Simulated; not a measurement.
For HfTeSe (P3m1, No. 156, 3 atoms in the cell; start mp-1224271), PBEsol (plane waves, PAW) gives:

* **lattice parameter a**: 3.784 Å
* **c axis length**: 6.480 Å
* **bulk modulus**: 21.2 GPa
* **cohesive energy**: 5.36 eV/atom

What does r²SCAN (PAW) give for the same quantities?


- lattice constant a: 3.890 Å (grows by 2.8 %)
- lattice parameter c: 6.770 Å (grows by 4.5 %)
- bulk modulus: 14.4 GPa (shrinks by 32 %)
- cohesive energy: 4.99 eV/atom (drops by 0.37 eV/atom)

Changes are worked out from the printed values.

The crystal is layered, and neither level has a dispersion correction. The c axis and the bulk modulus depend strongly on the weak binding between layers, which such levels describe poorly.

Unless a cell is named, each level is at its own relaxed cell (PBEsol 26.78, r²SCAN 29.57 Å³/atom).

Levels without +SOC leave out spin–orbit coupling, which shifts energies and cells of such heavy elements.

Caveats: the bulk modulus is −V dP/dV from two relaxed cells at ±2 % in volume (PBEsol, r²SCAN); the relaxation could not lower the start's symmetry, so the cell can be a saddle point above a distorted one (PBEsol, r²SCAN). The program's density-functional and Hartree–Fock values are scalar-relativistic unless marked +SOC, with PAW data made under PBE.

A start named mp-… is a Materials Project structure, which need not be a measured phase.
